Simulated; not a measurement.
H interstitial started on Si in silicon

Computed with PBE, PAW (plane waves to 420 eV). Cell: 64 sites, 2×2×2; final energies on a 2×2×2 shifted mesh. Site at the start: bound to Si, open side. Finite-size correction: monopole term and site-potential alignment. Dielectric constants: PBE linear response of the host. Host gap at this level: 0.61 eV. Finite-size and sampling errors can reach tenths of an eV here. PBE underestimates the host's gap, which shifts levels and can delocalise carriers. Spin–orbit coupling is left out. Each state is the lowest found from its start.

Formation energies E_f are given with the Fermi level at the valence-band maximum. Chemical conditions: host crystal and elements as references (Δμ(H) = 0.00 eV; H taken from its element, since no compound that bounds it was computed at this level; only phases computed here count, gases as isolated molecules at 0 K). Reference phases: H: H2 molecule in a box.

The name describes the start; the neighbours show where the added atom ended.

```
charge         moment (μB)  point group  largest move off a lattice site (Å)  neighbours of the added atom at the end (Å)  image correction with alignment (eV)  E_f, host crystal and elements as references (eV)
------  ------------------  -----------  -----------------------------------  -------------------------------------------  ------------------------------------  -------------------------------------------------
+1      not spin-polarised     near D3d                                 0.42                             Si 1.60, Si 1.60                                  0.15                                               1.06
0†              fractional            –                                 0.44                             Si 1.62, Si 1.62                                  0.00                                               1.57
−1†     not spin-polarised            –                                 0.46                             Si 1.64, Si 1.64                                  0.08                                                  –
```

† Not settled in this cell, so no level is given: charge 0: fractional moment; charge −1: carriers not clearly localised, level within 0.1 eV of a band edge or past it.

Point groups are those of the whole cell at tolerances of 0.03 and 0.1 Å ("near" where only the looser one holds); none is given for unsettled states.

For charge +1, no other site or start that was run ended lower by more than 0.1 eV. Negatively charged hydrogen in silicon is known to prefer the open tetrahedral site, so the bond-centre geometry in the −1 row isn't its ground state.

Flagged in the runs: a doubtful potential alignment, a strain field that reaches the edge of the cell.
